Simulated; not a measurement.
Consider the following.

```xyz
2
Lattice="3.1817 0.0000 0.0000 0.0000 3.1817 0.0000 0.0000 0.0000 3.1817" Properties=species:S:1:pos:R:3 pbc="T T T"
Nb     0.0000     0.0000     0.0000
As     1.5908     1.5908     1.5908
```

Computed with PBEsol, DFPT electron-phonon coupling, linearised Boltzmann equation (plane waves, PAW, scalar-relativistic). How the cell was made: relaxed with this functional, without spin-orbit coupling.

**Question.** What phonon-limited resistivity does this give at 300 K?

**Answer.** 23 μΩ·cm.

**Question.** And the electrons' mean free path at that temperature?

**Answer.** 6.2 nm, weighted by the current that each state carries. Wires not much wider than this gain resistivity from their walls.

A metal at this level (no band gap). Only scattering by harmonic phonons is included (no impurities, grain boundaries, electron-electron scattering or thermal expansion). Spin-orbit coupling is left out. The squared frequency of the phonon mode least converged on the k mesh is uncertain by about 17 %. Halving the electron mesh (28x28x28) moves the resistivity by up to 3 % at 300 K, the mean free path by up to 7 %. Smearing 0.20 eV; phonons on a 4x4x4 q mesh, which this run doesn't test.

Computed structure with no diffraction record at hand here (it may be known, metastable or hypothetical): NbAs (Pm-3m).
